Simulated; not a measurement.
**Input and output of a self-consistent single point for HgTe (F-43m, 2 atoms in the cell) (unnamed code)**

Computed with PBE, PAW files (plane waves; the unnamed code).

The input file:

Unnamed-code input:
```yaml
# HgTe
crystal:
  lattice:
    - [0.000000, 3.345257, 3.345257]
    - [3.345257, 0.000000, 3.345257]
    - [3.345257, 3.345257, 0.000000]
  atoms:
    - { symbol: Hg, position: [0.000000, 0.000000, 0.000000] }
    - { symbol: Te, position: [0.250000, 0.250000, 0.250000] }
kpoints:
  mp_grid: { grid: [7, 7, 7] }
hamiltonian:
  xc: pbe
  pseudopotentials: { paw: { folder: ./paw }, kind: paw }
scf:
  occupations: { method: gaussian, width: 0.2 eV }
output:
  forces: true
  eigenvalues: true
  stress: true
```

Output, abridged:

```
WARN basis.ecutwfc = 420 eV, the default
WARN dft: RAYON_NUM_THREADS=1 ignored (pool sized by the plan → 1); use --threads N
Pseudopotentials: kind: paw
Pseudopotential: Hg, paw, valence charge 20
Pseudopotential: Te, paw, valence charge 16
Crystal: 2 atoms, lattice volume = 74.872 Å³
Basis set: ecut = 420 eV, 1459 PW (Γ), exchange–correlation on 64×64×64 points (8 copies of the dense FFT grid, shifted against one another)
Bands: 22, of which v1, the nominal top of the filled ones, is band 18 counted from 1 (17 counted from 0)
Symmetry: 24 space group operations
Space group: F-43m (ITA 216), of the structure as read, at distance tolerance 4.2e-5 Å
k-points: 20 of 343 (time reversal used)
Initial density: superposition of atomic densities (chi_scale 0.1, normalization cell, long waves kept (reshape's long-wave potential 0.00 eV rms))
Initial wavefunctions: pseudopotential atomic-orbital guess
Eigensolver: davidson
Functional: x = pbe(κ = 0.804, μ = 0.2195149727645171), c = pbe(β = 0.06672455060314922)
SCF iter   1: F=—  HF=-20796.039676 eV  |F-HF|=—  |Δ(HF+E_count)|=         —  Δρ=1.84e-2  dr2=3.66e-1  ethr=3.10e-3  ⟨swp⟩=6.5  Hψ=2121  notcnv=0
all-band conjugate gradients solve this SCF's bands
preconditioner: auto → none
SCF iter   2: F=—  HF=-20795.968049 eV  |F-HF|=—  |Δ(HF+E_count)|=   7.16e-2  Δρ=9.40e-3  dr2=5.03e-2  ethr=1.02e-3  ⟨swp⟩=2.1  Hψ=842  notcnv=0
SCF iter   3: F=—  HF=-20795.956989 eV  |F-HF|=—  |Δ(HF+E_count)|=   1.11e-2  Δρ=4.21e-3  dr2=1.00e-2  ethr=1.40e-4  ⟨swp⟩=2.0  Hψ=753  notcnv=0
SCF iter   4: F=—  HF=-20795.957118 eV  |F-HF|=—  |Δ(HF+E_count)|=   1.29e-4  Δρ=1.63e-3  dr2=1.58e-3  ethr=2.78e-5  ⟨swp⟩=1.0  Hψ=448  notcnv=0
SCF iter   5: F=—  HF=-20795.957131 eV  |F-HF|=—  |Δ(HF+E_count)|=   1.37e-5  Δρ=3.28e-4  dr2=4.75e-5  ethr=4.40e-6  ⟨swp⟩=2.5  Hψ=563  notcnv=0
SCF iter   6: F=—  HF=-20795.957147 eV  |F-HF|=—  |Δ(HF+E_count)|=   1.53e-5  Δρ=6.12e-5  dr2=1.18e-6  ethr=1.32e-7  ⟨swp⟩=3.0  Hψ=784  notcnv=0
SCF iter   7: F=—  HF=-20795.957148 eV  |F-HF|=—  |Δ(HF+E_count)|=   8.16e-7  Δρ=1.76e-5  dr2=2.37e-7  ethr=2.78e-10  ⟨swp⟩=8.8  Hψ=2210  notcnv=0
SCF iter   8: F=-20795.957148 eV  HF=-20795.957148 eV  |F-HF|=9.09e-10  |Δ(HF+E_count)|=   7.15e-8  Δρ=2.48e-6  dr2=4.55e-9  ethr=2.78e-10  ⟨swp⟩=5.0  Hψ=1534  notcnv=0
SCF 1 converged in 8 iterations: F = -20795.957148 eV  dr2 = 4.55e-9
SCF converged after 8 iterations
Free energy (F): -20795.957148 eV
Harris-Foulkes:  -20795.957148 eV  (|F-HF|=9.09e-10)
Internal energy: -20795.955667 eV  (E = F + TS)
E sigma→0 (E₀):  -20795.956408 eV
Entropy (-TS):   -0.001480 eV (-0.740 meV/atom)
Fermi energy:    7.264070 eV
--- Per-component energies (eV) ---
  E_band       = -814.544483
  E_kinetic    = 745.620679
  E_local      = -5374.579986  (includes V_loc(G=0)·N_el)
  E_nonlocal   = 148.356765
  E_hartree    = 2433.556595
  E_xc         = -331.572776
  E_vxc        = -349.824500  (∫ρ·V_xc dr)
  E_paw        = -14628.403335  (= ΣΔE_a)
  E_vpaw       = -851.233403  (= ΣTr[D̂ρ^β])
  E_aug_tail   = 0.000601  (compensation charges beyond the density's cutoff)
  E_ewald      = -3788.934210
  E_smearing   = -0.001480  (= −TS)
  E_closure    = 0.000000  (closes the sum)
  Σ components = -20795.957148   (vs F -20795.957148, Δ=0.00e0)
--- Forces (eV/Å), atoms counted from 1 ---
  atom   1  Hg     0.00000000     0.00000000     0.00000000
  atom   2  Te    -0.00000000     0.00000000    -0.00000000
  max |Σ_I F_I| component: 6.48e-17 eV/Å
--- Stress (GPa, compression-positive) ---
       -0.559513       0.000000       0.000000
       -0.000000      -0.559513       0.000000
       -0.000000       0.000000      -0.559513
  P = ⅓ Tr σ = -0.5595 GPa (-5.595 kbar)
  The stress holds the Pulay correction. Without it, at fixed plane waves, as pw.x and ABINIT print it: P = -0.5889 GPa
--- Band table (eV; the first three rows and the last of 20) ---
  k-point 0: bands = ["-107.4441", "-55.8038", "-55.8038", "-55.8038", "-29.2901", "-29.2901", "-29.2901", "-29.2857", "-29.2857", "-4.1549", "0.3480", "0.3480", "0.3480", "0.7614", "0.7614", "6.1881", "7.1500", "7.1500", "7.1500", "11.5615", [...]
  k-point 1: bands = ["-107.4441", "-55.8038", "-55.8038", "-55.8038", "-29.2901", "-29.2901", "-29.2901", "-29.2857", "-29.2857", "-4.0753", "0.3696", "0.3696", "0.3887", "0.7599", "0.7599", "5.1216", "6.9748", "6.9748", "7.7649", "11.4519", [...]
  k-point 2: bands = ["-107.4441", "-55.8038", "-55.8038", "-55.8038", "-29.2902", "-29.2900", "-29.2900", "-29.2856", "-29.2856", "-3.8874", "0.4135", "0.4135", "0.5597", "0.7632", "0.7632", "3.6591", "6.6303", "6.6303", "7.9541", "12.1860", [...]
  k-point 19: bands = ["-107.4441", "-55.8038", "-55.8038", "-55.8038", "-29.2903", "-29.2901", "-29.2898", "-29.2857", "-29.2855", "-3.5593", "0.5213", "0.5517", "0.7138", "0.7581", "1.1879", "2.2651", "4.7936", "5.3900", "9.7794", "11.6378", [...]
```

The run converged in 8 iterations.

The starting cell comes from a database of computed structures (which also holds hypothetical and non-ambient phases and stackings), without a prior relaxation at this level. Its lattice was rescaled by a random factor within 2.5 % of one. Spin-orbit coupling is off. The unnamed code's pressure includes its estimate of the finite-basis (Pulay) stress. The run gives no clean gap (levels at the Fermi energy touch, overlap or are partly filled at this smearing), which alone does not show that the compound is a metal.
